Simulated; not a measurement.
Reference: InP (P6_3mc), r2SCAN with spin-orbit coupling, rigid bands (plane waves, PAW); axes and stresses refer to this cell.

```yaml
crystal:
  lattice:
    - [4.14872, 0.00000, 0.00000]
    - [-2.07436, 3.59290, 0.00000]
    - [0.00000, 0.00000, 6.80998]
  atoms:
    - { symbol: In, position: [0.33333, 0.66667, 0.00024] }
    - { symbol: In, position: [0.66667, 0.33333, 0.50024] }
    - { symbol: P, position: [0.33333, 0.66667, 0.37476] }
    - { symbol: P, position: [0.66667, 0.33333, 0.87476] }
```

The Seebeck coefficient, p-type 1e19 cm⁻³ is 298 μV/K. The electron conductivity mass is 0.095 mₑ. The Seebeck coefficient, n-type 1e19 cm⁻³ is -62 μV/K.

Problem. Change: biaxial stress in the c plane of -3 GPa (compression positive). What happens to Seebeck coefficient, p-type 1e19 cm⁻³, electron conductivity mass, Seebeck coefficient, n-type 1e19 cm⁻³?

Solution. Seebeck coefficient, p-type 1e19 cm⁻³ falls to 254 μV/K; electron conductivity mass decreases to 0.086 mₑ; Seebeck coefficient, n-type 1e19 cm⁻³ goes up in size to -100 μV/K.

Problem. Change: biaxial stress in the c plane of -4 GPa (compression positive). What happens to Seebeck coefficient, p-type 1e19 cm⁻³, electron conductivity mass, Seebeck coefficient, n-type 1e19 cm⁻³?

Solution. Seebeck coefficient, p-type 1e19 cm⁻³ shrinks to 229 μV/K; electron conductivity mass increases to 0.103 mₑ; Seebeck coefficient, n-type 1e19 cm⁻³ goes up in size to -128 μV/K.

Masses are for dilute carriers at 300 K, harmonic means over directions unless an axis is named. Seebeck coefficients are for the stated density at 300 K, with one relaxation time for all states and whether or not that doping can be reached. Stresses and pressures are the targets of the relaxation.  The structure type is held under load, also where the real crystal would transform.

InP (P6_3mc) is not the form stable at room temperature and pressure; it is a metastable, high-pressure, high- or low-temperature or hypothetical form.
